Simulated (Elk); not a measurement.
Elk run on Mo (Im-3m, 1 atom in the cell): self-consistent single point

Level of theory: LDA (PW92), all-electron FP-LAPW, Elk's shipped species files, APW+lo basis with extra local orbitals (Elk).

Input:

```
tasks
  0

xctype
  3

rgkmax
  7.5

gmaxvr
  16.0

nxlo
  2

lorbcnd
  .true.

rmtscf
  0.93

lmaxi
  2

stype
  3

swidth
  0.00367493

avec
   -2.9614370531    2.9614370531    2.9614370531
    2.9614370531   -2.9614370531    2.9614370531
    2.9614370531    2.9614370531   -2.9614370531

atoms
  1   : nspecies
  'Mo.in'   : spfname
  1   : natoms; atposl, bfcmt below
  0.0000000000  0.0000000000  0.0000000000    0.0 0.0 0.0

ngridk
  11 11 11
```

Log, with long lists cut:

```
│ Elk code version 10.2.4 │

All units are atomic (Hartree, Bohr, etc.)

│ Ground-state run starting from atomic densities │

Lattice vectors :
  -2.961437053       2.961437053       2.961437053
   2.961437053      -2.961437053       2.961437053
   2.961437053       2.961437053      -2.961437053

Unit cell volume      :    103.8885080
Brillouin zone volume :    2.387657868

Muffin-tin inner radius fraction :   0.1000000000E-01

Nuclei treated as point charges

Species :    1 (Mo)
 parameters loaded from : Mo.in
 name : molybdenum
 nuclear charge    :   -42.00000000
 electronic charge :    42.00000000
 atomic mass :    174887.9212
 muffin-tin radius :    2.418000000
 number of radial points in muffin-tin :    597
 atomic positions (lattice), magnetic fields (Cartesian) :
   1 :   0.00000000  0.00000000  0.00000000    0.00000000  0.00000000  0.00000000

Total number of atoms per unit cell :    1

Spin treatment :
 spin-unpolarised

Number of Bravais lattice symmetries :   48
Number of crystal symmetries         :   48
Crystal has inversion symmetry
Real symmetric eigensolver will be used

k-point grid :     11    11    11
k-point offset :    0.000000000       0.000000000       0.000000000
k-point set is reduced with full crystal symmetry group
Total number of k-points :       56

Muffin-tin radius times maximum |G+k| :    7.500000000
 using average radius
Maximum |G+k| for APW functions       :    3.101736973
Maximum (1/2)|G+k|²                   :    4.810386124
Maximum |G| for potential and density :    16.00000000
 potential will be trimmed for |G| > 2 gkmax
Constant for pseudocharge density :   10
Radial integration step length :    4

G-vector grid sizes :     27    27    27
Number of G-vectors :     7107

Maximum angular momentum used for
 APW functions                      :    8
 outer part of muffin-tin           :    6
 inner part of muffin-tin           :    2

Total nuclear charge    :   -42.00000000
Total core charge       :    28.00000000
Total valence charge    :    14.00000000
Total excess charge     :    0.000000000
Total electronic charge :    42.00000000

Effective Wigner radius, rₛ :   0.8389637634

Number of empty states         :    4
Total number of valence states :   11
Total number of core states    :   28

Conduction state local-orbitals added automatically
Total number of local-orbitals :   83

Exchange-correlation functional :      3     0     0
 Perdew-Wang/Ceperley-Alder, Phys. Rev. B 45, 13244 (1992)
 gradient requirement :    0
 local density approximation (LDA)

Smearing type :    3
 Fermi-Dirac
Smearing width :   0.3674930000E-02
Effective electronic temperature (K) :    1160.451112

Mixing type :    3
 Broyden mixing, J. Phys. A: Math. Gen. 17, L317 (1984)

Kohn-Sham potential initialised from atomic data

│ Self-consistent loop started │
│ Loop number : 1 │
 total energy                :     -4044.31231245
│ Loop number : 2 │
 total energy                :     -4044.41713146
RMS change in Kohn-Sham potential (target) :   0.1009598163     (  0.1000000000E-05)
Absolute change in total energy (target)   :   0.1048190126     (  0.1000000000E-03)
│ Loop number : 3 │
 total energy                :     -4044.82820881
RMS change in Kohn-Sham potential (target) :   0.8688859215E-01 (  0.1000000000E-05)
Absolute change in total energy (target)   :   0.4372821087     (  0.1000000000E-03)
│ Loop number : 4 │
 total energy                :     -4044.92869124
RMS change in Kohn-Sham potential (target) :   0.8115612844E-01 (  0.1000000000E-05)
Absolute change in total energy (target)   :   0.2098029521     (  0.1000000000E-03)
│ Loop number : 5 │
 total energy                :     -4045.14070425
RMS change in Kohn-Sham potential (target) :   0.5477881738E-01 (  0.1000000000E-05)
Absolute change in total energy (target)   :   0.2644637508     (  0.1000000000E-03)
│ Loop number : 6 │
 total energy                :     -4045.39086173
RMS change in Kohn-Sham potential (target) :   0.1995068472E-01 (  0.1000000000E-05)
Absolute change in total energy (target)   :   0.3162734133     (  0.1000000000E-03)
│ Loop number : 7 │
 total energy                :     -4045.52830198
RMS change in Kohn-Sham potential (target) :   0.1243224385E-02 (  0.1000000000E-05)
Absolute change in total energy (target)   :   0.2165086071     (  0.1000000000E-03)
│ Loop number : 8 │
 total energy                :     -4045.42932149
RMS change in Kohn-Sham potential (target) :   0.7201521348E-03 (  0.1000000000E-05)
Absolute change in total energy (target)   :   0.4485333783E-01 (  0.1000000000E-03)
│ Loop number : 9 │
 total energy                :     -4045.42649959
RMS change in Kohn-Sham potential (target) :   0.4700676608E-03 (  0.1000000000E-05)
Absolute change in total energy (target)   :   0.1403523360E-01 (  0.1000000000E-03)
│ Loop number : 10 │
 total energy                :     -4045.43168785
RMS change in Kohn-Sham potential (target) :   0.8392092395E-04 (  0.1000000000E-05)
Absolute change in total energy (target)   :   0.1679448245E-02 (  0.1000000000E-03)
│ Loop number : 11 │
 total energy                :     -4045.43380025
RMS change in Kohn-Sham potential (target) :   0.8355790292E-05 (  0.1000000000E-05)
Absolute change in total energy (target)   :   0.2532261926E-02 (  0.1000000000E-03)
│ Loop number : 12 │
 total energy                :     -4045.43400569
RMS change in Kohn-Sham potential (target) :   0.2802115172E-05 (  0.1000000000E-05)
Absolute change in total energy (target)   :   0.8385043679E-03 (  0.1000000000E-03)
│ Loop number : 13 │
 total energy                :     -4045.43408352
RMS change in Kohn-Sham potential (target) :   0.4825818265E-06 (  0.1000000000E-05)
Absolute change in total energy (target)   :   0.2874541174E-03 (  0.1000000000E-03)
│ Loop number : 14 │
 total energy                :     -4045.43409245
RMS change in Kohn-Sham potential (target) :   0.1142442591E-06 (  0.1000000000E-05)
Absolute change in total energy (target)   :   0.8080045973E-04 (  0.1000000000E-03)
Convergence targets achieved

│ Loop number : 15 │

Energies :
 Fermi                       :     0.499527942133
 sum of eigenvalues          :     -2399.40902176
 electron kinetic            :      4192.80918732
 core electron kinetic       :      4095.43401021
 Coulomb                     :     -8118.53551141
 Coulomb potential           :     -6433.54240684
 nuclear-nuclear             :     -429.542756464
 electron-nuclear            :     -8944.44310305
 Hartree                     :      1255.45034810
 Madelung                    :     -4901.76430799
 xc potential                :     -158.675802237
 exchange                    :     -115.794231170
 correlation                 :     -3.91241405369
 electron entropic           :    -0.112394899592E-02
 total energy                :     -4045.43409326

Density of states at Fermi energy :    26.56812845
 (states/Hartree/unit cell)

Estimated indirect band gap :   0.2139470035E-02
 from k-point     51 to k-point     43
Estimated direct band gap   :   0.1057702274E-01
 at k-point     25

Charges :
 core                        :    28.00000000
 valence                     :    14.00000000
 interstitial                :    1.934861480
 muffin-tins (core leakage)
  species :    1 (Mo)
   atom    1                 :    40.06513852     (  0.1324784563E-05)
 total in muffin-tins        :    40.06513852
 total calculated charge     :    42.00430289
 total charge                :    42.00000000
 error                       :   0.4302892171E-02

│ Self-consistent loop stopped │
```

The run converged in 15 iterations. The count includes the last loop, which Elk runs after its targets are met.

The starting cell has typed, rounded lattice constants, without a prior relaxation at this level. Its lattice was rescaled by up to half a per cent. Spin polarisation is off. Values depend on the basis (sphere radii, cutoffs, local orbitals), which need not be converged. The density of states at the Fermi energy is a smeared sum over this k-mesh, too coarse for a reliable value. The log's line on a gap gives a spacing of levels on this mesh, which the program prints for metals too.
